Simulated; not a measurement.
TiO₂ (C2/m, No. 12, 12 atoms in the cell; start mp-554278; a measured phase of this formula has another space group)

These are PBEsol (PAW) values and carry that method's errors.

Numerical settings: plane-wave cutoff 520 eV, 10×10×6 k mesh (along the axes of the cell as run), Fermi–Dirac smearing 0.01 eV, no spin polarisation, scalar-relativistic PAW data made under PBE.

Cell (relaxed at this level):

TiO2 is modelled in the monoclinic space group C2/m (No. 12), Pearson symbol mS24. Lattice parameters: a = 12.1611 Å, b = 3.7303 Å, c = 6.5334 Å, α = γ = 90.00°, β = 106.95°. Ti1 on 4i is surrounded by 1 O at 1.764 Å and 4 O at 1.906–2.007 Å and 1 O at 2.305 Å. Ti2 on 4i is surrounded by 4 O at 1.851–1.921 Å and 2 O at 2.118 Å. O1 on 4i is surrounded by 2 Ti at 1.853–1.906 Å and 1 Ti at 2.119 Å. O2 on 4i has 3 Ti at 1.921–2.007 Å. O3 on 4i is coordinated by 2 Ti at 1.764–1.851 Å. O4 on 4i is surrounded by 2 Ti at 1.945 Å and 1 Ti at 2.118 Å and 1 Ti at 2.305 Å. (Neighbours: up to the widest gap in distance over summed covalent radii, below 1.35, at either atom; cation-cation and far metal-metal contacts left out.)
(The calculation used a cell of 12 atoms; values per cell refer to that cell.)

| Item | Result |
|---|---|
| band gap | 2.81 eV (on the SCF k mesh) |

Note: the relaxation could not lower the start's symmetry, so the cell can be a saddle point above a distorted one.

A start named mp-… is a Materials Project structure, which need not be a measured phase.
